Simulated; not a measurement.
```yaml
crystal:
  lattice:
    - [0.00720, -3.98572, -3.99263]
    - [0.01144, -3.99994, 4.00685]
    - [-7.96841, 0.01861, -0.00420]
  atoms:
    - { symbol: Si, position: [0.25016, 0.49735, 0.38242] }
    - { symbol: Si, position: [0.75300, 0.00345, 0.86992] }
    - { symbol: Si, position: [0.74810, 0.49800, 0.38145] }
    - { symbol: Ti, position: [0.25019, 0.99827, 0.87001] }
    - { symbol: Si, position: [0.99631, 0.25500, 0.12117] }
    - { symbol: Si, position: [0.50251, 0.74357, 0.62607] }
    - { symbol: Ti, position: [0.00019, 0.74476, 0.12556] }
    - { symbol: Si, position: [0.50085, 0.25354, 0.62655] }
    - { symbol: Si, position: [0.50562, 0.49429, 0.99832] }
    - { symbol: Si, position: [0.99901, 0.00062, 0.50019] }
    - { symbol: Si, position: [0.99586, 0.49795, 0.74591] }
    - { symbol: Ti, position: [0.50264, 0.00171, 0.25447] }
    - { symbol: N, position: [0.99035, 0.24860, 0.88097] }
    - { symbol: N, position: [0.49965, 0.71689, 0.39263] }
    - { symbol: N, position: [0.75217, 0.49084, 0.13829] }
    - { symbol: N, position: [0.26809, 0.00240, 0.61780] }
    - { symbol: N, position: [0.26369, 0.49738, 0.62139] }
    - { symbol: N, position: [0.76775, 0.01713, 0.10330] }
    - { symbol: N, position: [0.51318, 0.24449, 0.86147] }
    - { symbol: N, position: [0.99598, 0.73159, 0.38174] }
    - { symbol: N, position: [0.99125, 0.75642, 0.86896] }
    - { symbol: N, position: [0.49986, 0.27612, 0.39407] }
    - { symbol: N, position: [0.24791, 0.49093, 0.13310] }
    - { symbol: N, position: [0.73176, 0.00088, 0.63204] }
    - { symbol: N, position: [0.73600, 0.49668, 0.61766] }
    - { symbol: N, position: [0.22695, 0.01830, 0.12141] }
    - { symbol: N, position: [0.51449, 0.75471, 0.86642] }
    - { symbol: N, position: [0.99647, 0.26814, 0.36674] }
```

Methods: PBE (plane waves to 420 eV, PAW); HSE06 (plane waves to 420 eV, PAW). Geometries and values that name no level are of the first. Spin–orbit coupling is left out; the runs are not spin-polarised; PBE gaps are too small against experiment. Its k-point mesh 4×4×3, Fermi–Dirac width 0.01 eV. HSE06 ran on meshes of its own (3×3×2); its edges and gaps are taken over the mesh and over extra points off it, mostly where PBE has its edges.

Task: Give the composition and order of this alloy cell, and its volume, bond lengths and gap.

Result: A 28-atom cell of (Si,Ti)3N4 started in the spinel nitride structure, site fractions Si 0.750, Ti 0.250, short-range order -0.11 in the first shell of the mixed sites (0 is random, a negative value favours unlike neighbours), space group P1 at the end.
| Quantity | Value |
|---|---|
| volume per atom | 9.09 Å³ |
| N–Si bonds | 1.886 Å on average, from 1.758 to 1.987 (48) |
| N–Ti bonds | 1.997 Å on average, from 1.883 to 2.047 (16) |
| PBE gap over the mesh and listed points off it | 1.47 eV |
| HSE06 gap (3×3×2 mesh) | 2.78 eV |
